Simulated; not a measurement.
Be2C: biaxial strain −0.42 %, plane normal [111], relaxed out of plane

Consider Be2C (space group Fm-3m, No. 225; a = 4.3285 Å). Axes: x, y, z lie along the cube axes.

Now apply this change: biaxial strain −0.42 %, plane normal [111], relaxed out of plane (Cartesian); in-plane vectors clamped, the third vector and the atoms free.

Level of theory: PBE (plane waves to 420 eV, PAW, no SOC). Settings: 13×13×13 k-points, 0.05 eV Fermi–Dirac smearing.

Volume per atom: 6.71 Å³ (base 6.76 Å³)
Space group: R-3m (No. 166) (base Fm-3m (No. 225))
Shortest interatomic distance: 1.867 Å (base 1.874 Å)
Energy relative to the base (free energy F): +0.4 meV/atom
Band gap: 1.17 eV (base 1.17 eV)
Gap character: indirect, Γ → F
Smallest direct gap: 4.06 eV (base 4.14 eV)
Electron mass: 0.69 mₑ along k, 0.23 mₑ across (at X) (base 0.69 mₑ along k, 0.23 mₑ across (at X))
Valence-band top at Γ (three highest levels, from the VBM): 0.00, 0.00, -0.02 eV (base 0.00, 0.00, 0.00 eV)
Out-of-plane strain: +0.12 %
Mean in-plane stress (compression positive): +2.2 GPa

Masses are band curvatures over ±0.01 Å⁻¹ around the edge. Along k means along the line from Γ to the band edge. Whether these cells are dynamically stable was not tested. Labels are those of the standard path for the cell's own space group.

The program is a quantum-chemistry and plane-wave code.
